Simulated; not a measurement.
Band offset of SrTiO3/BaTiO3 (001) on KTaO3 by the potential line-up, from a (001) superlattice of 5 unit cells of SrTiO3 and 4 of BaTiO3 (both in the cubic perovskite type), in-plane lattice that of KTaO3; the cell holds Sr5O27Ti9Ba4 (BaTiO3 held in this type, which need not be the stable form; untilted and non-polar, as the cell's symmetry holds it, where a distortion can lie lower). Offsets are the edge of BaTiO3 less that of SrTiO3.

Methods: PBE (plane waves to 420 eV, PAW); HSE06 (plane waves to 420 eV, PAW). Geometries and values that name no level are of the first. No spin–orbit coupling; the runs are not spin-polarised; PBE gaps are too small against experiment. Its k-point mesh 6×6×1, Fermi–Dirac width 0.01 eV. HSE06 ran on meshes of its own (5×5×5); its edges and gaps are taken over the mesh and over extra points off it, mostly where PBE has its edges.

| quantity (eV) | SrTiO3 | BaTiO3 |
|---|---|---|
| valence edge over the bulk's mean potential (HSE06) | 4.539 | 3.532 |
| conduction edge over the same (HSE06) | 7.699 | 6.689 |

In the superlattice the mean electrostatic potential energy in BaTiO3 lies +0.904 eV against that in SrTiO3 (PBE).

Question: Work out the offsets and the type of alignment.

Answer: Valence: 3.532 − (4.539) + (+0.904) = -0.10 eV. Conduction: 6.689 − (7.699) + (+0.904) = -0.11 eV. The junction is type II (staggered).
